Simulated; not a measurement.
Surface dipole of F on the unreconstructed (0001) surface of hexagonal WC (top plane W) against coverage, at the site 'over C at depth 1.4 Å', the lowest in the largest cell among the sites where it stayed whole and in place in three cells or more (slabs this thin don't tell apart sites within some 0.05 eV). Each cell holds one F; the change of the work function counts from the clean slab in the same cell, the adsorption energy from ½ F2(g) (no zero-point or thermal terms).

Method: PBE (plane waves to 420 eV, PAW).

Slabs of 7 planes (8.4 Å), the lower half held, dipole-corrected, Fermi-Dirac smearing 0.1 eV, no spin-orbit coupling.

```
area an adsorbate A (Å²)  k-mesh  Δφ (eV)  E_ads (eV)  height (Å)  moment of the cell (μB)
------------------------  ------  -------  ----------  ----------  -----------------------
29.6                         6x6    -0.49       -3.79        1.41                  no spin
14.8                        6x12    -0.80       -3.66        1.44                  no spin
7.4                        12x12    -0.28       -3.39        1.53                  no spin
```

Work out the dipole that each adsorbate adds along the outward normal, from the Helmholtz relation, and say how it changes with coverage.

A sheet of dipoles p at n = 1/A per area shifts the vacuum level, Δφ = −e n p/ε₀, so p = −ε₀ A Δφ/e with ε₀ = 0.005526 e/(V·Å) and 1 e·Å = 4.803 D. A = 29.6 Å²: p = 0.080 e·Å = 0.38 D. A = 14.8 Å²: p = 0.065 e·Å = 0.31 D. A = 7.4 Å²: p = 0.011 e·Å = 0.05 D. The dipole points out of the surface at the lowest coverage (positive end outward, lowering the work function) and keeps 14 % of that size in the densest layer.

Topping's model of dipoles that weaken each other is not fitted: it wants three cells n × n with a clear dipole that keeps its sign and shrinks with coverage.

Binding. From the thinnest to the densest layer E_ads moves by 0.39 eV: binding is weaker in the densest layer. The slabs are thin and the meshes differ from cell to cell, which leaves some hundredths of an eV open.
